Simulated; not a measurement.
We look at the energy of the reaction as written. Reaction: cell B → cell A. The sign is products less reactants.

Cell A: a sheet of composition Sb2, 2 atoms, hexagonal cell of 5.03 Å (21.9 Å²), symmetry P6/mmm, 0.0 Å thick under 16 Å of vacuum, in-plane vectors relaxed; planes from bottom to top: Sb2, all atoms in one plane; a model cell; spin state with PBE: run without spin, k-point mesh 12×12×1.
```xyz
2
Lattice="5.0308 0.0000 0.0000 -2.5154 4.3568 0.0000 0.0000 0.0000 16.0000" Properties=species:S:1:pos:R:3 pbc="T T T"
Sb     0.0000     2.9045     8.0000
Sb     2.5154     1.4523     8.0000
```

Cell B: a sheet of composition Sb2, 2 atoms, hexagonal cell of 4.12 Å (14.7 Å²), symmetry P-3m1, 1.6 Å thick under 16 Å of vacuum, in-plane vectors relaxed; planes from bottom to top: Sb × 2; a model cell; spin state with PBE: run without spin, k-point mesh 12×12×1.
```yaml
crystal:
  lattice:
    - [4.12235, 0.00000, 0.00000]
    - [-2.06118, 3.57006, 0.00000]
    - [0.00000, 0.00000, 17.65000]
  atoms:
    - { symbol: Sb, position: [0.33333, 0.66667, 0.54630] }
    - { symbol: Sb, position: [0.66667, 0.33333, 0.45370] }
```

Plane-wave PAW calculations with the program, its default PAW set, cutoff 420 eV, 500 eV for r2SCAN. The structures are at rest with PBE; other levels are single points on them. HSE06 runs on coarser k-point meshes, mended by the PBE difference between the two meshes. Neutral cells; Fermi-Dirac smearing of at most 0.05 eV in the solids, energies taken to zero width. The lattices are those relaxed with PBE, so at other levels the solids can be strained, which adds to the spread. A dispersion term (D3(BJ), or D4 for r2SCAN) was computed beside these levels and is taken off wherever the name lacks it. Nuclei at rest; no vibrational terms. Spin-orbit coupling is left out. A is metallic or partly filled with PBE on the 12×12×1 mesh, but shows no partly filled levels with HSE06 on its 5×5×1 mesh. So coarse a mesh can miss the bands that cross the Fermi level, so this doesn't show that HSE06 opens a gap, and it leaves the HSE06 value less certain. The cells' k-point meshes differ in density, so the last digit is unsettled. Cell A has symmetry P6/mmm and got no random move, so less symmetric positions, which may lie lower, weren't tried. Cell B has symmetry P-3m1 and got no random move, so less symmetric positions, which may lie lower, weren't tried.

Task: What is the computed value (HSE06)?

Result: 1.37 eV, for cell B → cell A.

Task: List the value at the remaining levels and say how far they part.

Result: 
| Level | value (eV) | less HSE06 |
|---|---|---|
| PBE | 1.06 | -0.31 |
| r2SCAN | 1.30 | -0.07 |

The levels span 0.31 eV, from PBE (1.06) to HSE06 (1.37).
